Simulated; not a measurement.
## Amorphous Si₂₄O₅₀Sn

The cell was made by melting and quenching with the CHGNet potential and then relaxed with DFT. O atoms were pushed apart under 1.9 Å during the dynamics, to hinder bonds among them. The hot cell was widened where its pressure passed 15 GPa and brought back towards the set density. It is the lowest in DFT energy of 2 quenches. It is a model cell: composition and starting density were chosen by hand, and all elements were melted together. No dispersion term was used.

Methods: PBE, scalar-relativistic without spin-orbit coupling; r2SCAN, scalar-relativistic without spin-orbit coupling; HSE06, scalar-relativistic without spin-orbit coupling. Geometry, pressure, stress and energy are those of the PBE run. Its sampling: a 2×2×2 Γ-centred mesh; Fermi-Dirac width 0.02 eV; no spin polarisation. Other functionals are single points at the zone centre (r2SCAN at 500 eV; exact exchange cut at the cell's faces), also without spin polarisation. At PBE the levels at the filled edge of the gap are localised (band-tail or defect states), and the nearest spread-out levels lie 4.0 eV apart at the zone centre.

The number of atoms in the cell comes out as 75 and the density (held, not predicted) is 2.34 g/cm³. The volume per atom is 15.06 Å³ and the pressure on a 2×2×2 Γ-centred mesh comes out as 0.29 GPa. The largest force and stress component on that mesh (the relaxation ran on the zone centre alone) comes out as 0.02 eV/Å and 0.3 GPa. The energy relative to alpha cristobalite + rutile SnO2 (lowest mix at this level among the phases computed, not always the ambient ones) is 0.128 eV/atom. The level gap on a 2×2×2 Γ-centred mesh (PBE) is 3.69 eV and the level gap at the zone centre (PBE) is 3.69 eV. The level gap at the zone centre (r2SCAN) is 4.32 eV and the level gap at the zone centre (HSE06) is 5.58 eV.

Bonds are counted up to Si-Si 2.60 Å, Si-O 1.90 Å, Si-Sn 2.75 Å, O-O 1.58 Å, O-Sn 2.46 Å, Sn-Sn 3.06 Å. Two cations that share two anions don't count as bonded, nor two that share one unless they lie closer than Si-Si 2.38 Å, Si-Sn 2.68 Å, Sn-Sn 2.97 Å.

```yaml
Mean coordination of Si by anions: 4.00 (24 with 4)
Mean coordination of O: 2.00 (50 with 2)
Mean coordination of Sn by anions: 4.00 (1 with 4)
Mean Si-O bond: 1.640 Å (spread 0.017 Å, 96 counted)
Mean O-Sn bond: 1.968 Å (spread 0.024 Å, 4 counted)
```

Its density started from a set value of 2.34 g/cm³. The quench (nominally 400 K/ps over its main leg) was far faster than any real one, so the model tends to hold more defects than a real film. A cell of this size samples the disorder only roughly. The volume was held where the preparation left it and the shape relaxed, at a PBE pressure of 0.3 GPa.
